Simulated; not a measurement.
The reference is MoSe2 in the 2H-MoS2 type structure (space group P6_3/mmc, No. 194; a = 3.3049 Å, c = 13.0914 Å; layered, stacked along the Cartesian z axis). Axes: x lies along a and z along c of the hexagonal cell.

It is then changed as follows: biaxial strain +4.55 %, plane normal [001], relaxed out of plane (Cartesian); in-plane vectors clamped, the third vector and the atoms free.

Method: Kohn–Sham DFT with the r2SCAN+rVV10 functional, run with PAW and 500 eV plane waves, no spin-orbit coupling, earlier PAW set.

Base, band edges from the VBM (valence, conduction): K -0.33, 1.16; H -0.43, 1.16; M -1.10, 1.60; L -1.15, 1.62; A -0.21, 2.60; Γ 0.00, 2.58 eV.

Problem. Give the band edges at the high-symmetry points of the new zone, measured from its valence-band maximum.

Solution. 
```tsv
point	valence edge (eV)	conduction edge (eV)
Γ	0.00	1.94
M	-1.20	0.89
K	-0.72	0.39
A	-0.13	1.96
L	-1.27	0.92
H	-0.79	0.39
```

The gap is 0.39 eV, indirect, Γ → K.

No phonon test of stability was made.
